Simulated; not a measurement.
The starting structures come from a database of crystals and need not be the phases stable at ambient conditions.

 Where the default PAW files enter, the runs use the earlier of the program's two default sets.

# Evanescent states of LaSF (P4/nmm, not sure to be the ambient phase, 6 atoms a cell, 19.0 Å³ an atom) along the normal of (100)

The numbers are results of r2SCAN (plane waves, PAW), not measurements.

No gap correction and no spin-orbit coupling.

Energies count from the valence-band top; κ is the least over a 8×6 mesh across the current.

```json
[
 {"E (eV)": "0.05", "κ (1/Å)": "0.104", "where": "Γ"},
 {"E (eV)": "0.15", "κ (1/Å)": "0.138", "where": "Γ"},
 {"E (eV)": "0.25", "κ (1/Å)": "0.163", "where": "Γ"},
 {"E (eV)": "0.35", "κ (1/Å)": "0.184", "where": "Γ"},
 {"E (eV)": "0.45", "κ (1/Å)": "(withheld)", "where": "Γ"},
 {"E (eV)": "0.55", "κ (1/Å)": "(withheld)", "where": "Γ"},
 {"E (eV)": "0.65", "κ (1/Å)": "(withheld)", "where": "Γ"},
 {"E (eV)": "0.75", "κ (1/Å)": "(withheld)", "where": "Γ"},
 {"E (eV)": "0.85", "κ (1/Å)": "(withheld)", "where": "Γ"},
 {"E (eV)": "0.95", "κ (1/Å)": "(withheld)", "where": "Γ"},
 {"E (eV)": "1.05", "κ (1/Å)": "(withheld)", "where": "Γ"},
 {"E (eV)": "1.15", "κ (1/Å)": "(withheld)", "where": "Γ"},
 {"E (eV)": "1.25", "κ (1/Å)": "(withheld)", "where": "Γ"},
 {"E (eV)": "1.35", "κ (1/Å)": "(withheld)", "where": "Γ"},
 {"E (eV)": "1.45", "κ (1/Å)": "(withheld)", "where": "Γ"},
 {"E (eV)": "1.55", "κ (1/Å)": "0.168", "where": "Γ"},
 {"E (eV)": "1.65", "κ (1/Å)": "0.140", "where": "Γ"},
 {"E (eV)": "1.75", "κ (1/Å)": "0.103", "where": "Γ"},
 {"E (eV)": "1.85", "κ (1/Å)": "0.032", "where": "Γ"}
]
```

Complete the blanks.


- 0.45, κ (1/Å): 0.201
- 0.55, κ (1/Å): 0.216
- 0.65, κ (1/Å): 0.229
- 0.75, κ (1/Å): 0.241
- 0.85, κ (1/Å): 0.251
- 0.95, κ (1/Å): 0.260
- 1.05, κ (1/Å): 0.258
- 1.15, κ (1/Å): 0.244
- 1.25, κ (1/Å): 0.228
- 1.35, κ (1/Å): 0.211
- 1.45, κ (1/Å): 0.192
